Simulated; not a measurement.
**Band gap (eV)**

Cell A: GaP (zinc blende, F-43m), 2 atoms in the cell, k-point mesh 10×10×10 on the run's own vectors. Conventional cell: a = b = c = 5.505 Å, α = β = γ = 90.00°.

Cell B: AlP (zinc blende, F-43m), 2 atoms in the cell, k-point mesh 10×10×10 on the run's own vectors. Conventional cell: a = 5.507 Å, b = 5.507 Å, c = 5.507 Å, α = 90.00°, β = 90.00°, γ = 90.00°.

Computed with an electronic-structure code (plane waves, PAW), the program's default PAW set, cutoff 420 eV, 500 eV for r2SCAN. The structures are at rest with PBE; other levels are single points on them. Neutral cells; Fermi-Dirac smearing of at most 0.05 eV in the solids, energies taken to zero width. The lattices are those relaxed with PBE, so at other levels the solids can be strained, which adds to the spread. Spin-orbit coupling is left out. A dispersion term ran beside these levels; it doesn't touch the electrons. Gaps are highest filled to lowest empty Kohn-Sham level on the run's k-point mesh, states of defects and surfaces included; edges off the mesh make the true gap smaller, and under 0.08 eV counts as none.

```
cell              PBE           r2SCAN
----  ---------------  ---------------
A       1.58 (direct)              [?]
B     1.63 (indirect)  1.95 (indirect)
```

**Question.** Some entries are withheld; supply them.

**Answer.** 
- A, r2SCAN: 1.90 (indirect)

The program is a code for electronic structure.
